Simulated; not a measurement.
# PbTe (rocksalt, relaxed from the Pnma start mp-1079574): bulk modulus by level of theory

No measured value is used here. The start is a Pnma cell, but at all three levels it relaxes to the rocksalt structure (Fm-3m), apart from tiny leftover distortions.

### Question
Put these levels in order of the bulk modulus that they give for PbTe (rocksalt, relaxed from the Pnma start mp-1079574), smallest first: LDA, PBE, PBEsol.

### Answer
PBE (38.6 GPa), PBEsol (44.9 GPa), LDA (48.9 GPa)

Unless a cell is named, each level is at its own relaxed cell (LDA 32.47, PBE 35.45, PBEsol 33.44 Å³/atom).

Density-functional levels without +SOC have no spin–orbit coupling. PBE, LDA, PBEsol: the bulk modulus is −V dP/dV from two relaxed cells at ±2 % in volume. PBE, LDA, PBEsol: the relaxation could not lower the start's symmetry, so the cell can be a saddle point above a distorted one. Each level is taken at its own relaxed cell. The program's density-functional and Hartree–Fock values are scalar-relativistic unless marked +SOC, with PAW data made under PBE.

A start named mp-… is a Materials Project structure, which can be a computed phase never made.
